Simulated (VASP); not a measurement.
**BP: stress against strain**

BP (zinc blende, F-43m, 11.552 Å³/atom and stress up to 0.01 GPa in the relaxed cell, cube axes along x, y and z) under a strain ε along a cube axis (axis z), the other axes held. PBEsol in VASP (plane waves, PAW), 600 eV, 12×12×12 Γ-centred mesh, Gaussian smearing 0.05 eV; ions are relaxed, or left where forces stay under 0.02 eV/Å, within the symmetry of each cell. Stress is positive for a compressed cell.

Here s stands for strain and y for stress zz.

| strain (%) | stress zz (GPa) |
|---|---|
| -1.50 | 5.27 |
| -1.00 | 3.50 |
| -0.50 | 1.74 |
| 0.00 | 0.00 |
| 0.50 | -1.72 |
| 1.00 | -3.42 |
| 1.50 | -5.11 |
| 3.00 | ? |

The 7 complete rows are fitted with a straight line, y against s. Means: s 0, y 0.037. About the means, the sum of products is -24.220 and the sum of squares of s is 7.0000; the slope is their ratio. Least squares gives y = 0.037 - 3.4600·s. Residuals (row less fit): 0.043, 0.003, -0.027, -0.037, -0.027, 0.003, 0.043; standard error 0.036 (degrees of freedom: 5). The slope gives the elastic constant C11 = 346 ± 1 GPa (± standard error of the fit, which holds the terms cut off).

What does the fit predict for y at s = 3.00, and how far is the calculated value from it?

y = 0.037 - 3.4600 × 3.0 = -10.343 GPa. The calculation gives -10.05 GPa, 0.293 GPa above the prediction (1.9 % of the range of y in the table). The row lies outside the fitted rows, so this is an extrapolation. From the scatter of the fitted rows alone, a prediction at this place has a standard error of 0.056 GPa, so the miss is 5.2 times that.

A polynomial of degree 2 through the 12 other runs of the series gives -10.05 there, so most of the miss is curvature that the fit leaves out. Rows are the converged runs of the series near zero and its far end, less any whose ions stayed unrelaxed beside relaxed ones; series whose fitted rows scatter by over a few per cent of the range, as at a crossing or softening among them, aren't shown in this form. Most that stay on the fit to the last digits aren't either.
